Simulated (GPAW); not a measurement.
Band structure of GeSe (Pnma, 8 atoms in the cell).

```xyz
8
Lattice="11.3686 0.0000 0.0000 0.0000 3.8251 0.0000 0.0000 0.0000 4.7110" Properties=species:S:1:pos:R:3 pbc="T T T"
Ge     1.4677     0.9563     0.5606
Ge     9.9009     2.8688     4.1504
Ge     4.2166     2.8688     2.9161
Ge     7.1520     0.9563     1.7949
Se     9.6551     0.9563     2.4284
Se     1.7135     2.8688     2.2826
Se     7.3978     2.8688     0.0729
Se     3.9708     0.9563     4.6381
```

Method of the run: PBE, GPAW PAW datasets PBE (gpaw-data 1.0.1) (plane waves; GPAW 25.7.0).

Settings: mode = pw; ecut = 550 eV; xc = PBE; kpts = 1 3 3; mesh shift (steps) = 0 0 0; occupations.name = fermi-dirac; occupations.width = 0 eV; nbands = -6; convergence.bands = -4; symmetry.symmorphic = false; symmetry.tolerance = 0.0005; maxiter = 150; bandpath_npoints = 40.

The starting cell comes from a database of computed structures (which also holds hypothetical and non-ambient phases and stackings), without a prior relaxation at this level. Its lattice was rescaled by a random factor within 2.5 % of one.

**Question.** Predict the gap along the standard path and the places of the band edges.

**Answer.** The gap along the path is 0.89 eV, direct at Γ to within 0.01 eV.

Levels in eV from the top of the valence band on the SCF mesh, bands 17 to 24:
```json
[
 {"point": "Γ", "17": "-1.31", "18": "-0.95", "19": "-0.80", "20": "0.00", "21": "0.89", "22": "2.33", "23": "2.51", "24": "2.53"},
 {"point": "X", "17": "-1.62", "18": "-1.62", "19": "-1.29", "20": "-1.29", "21": "0.99", "22": "0.99", "23": "1.40", "24": "1.40"},
 {"point": "S", "17": "-1.76", "18": "-1.76", "19": "-1.32", "20": "-1.32", "21": "2.80", "22": "2.80", "23": "2.92", "24": "2.92"},
 {"point": "Y", "17": "-1.01", "18": "-1.01", "19": "-0.48", "20": "-0.48", "21": "1.38", "22": "1.38", "23": "1.96", "24": "1.96"},
 {"point": "Z", "17": "-1.48", "18": "-1.48", "19": "-0.39", "20": "-0.39", "21": "2.05", "22": "2.05", "23": "2.37", "24": "2.37"},
 {"point": "U", "17": "-1.62", "18": "-1.62", "19": "-1.62", "20": "-1.62", "21": "1.42", "22": "1.42", "23": "1.42", "24": "1.42"},
 {"point": "R", "17": "-1.33", "18": "-1.33", "19": "-1.33", "20": "-1.33", "21": "2.58", "22": "2.58", "23": "2.58", "24": "2.58"},
 {"point": "T", "17": "-0.77", "18": "-0.77", "19": "-0.54", "20": "-0.54", "21": "1.42", "22": "1.42", "23": "1.85", "24": "1.85"}
]
```
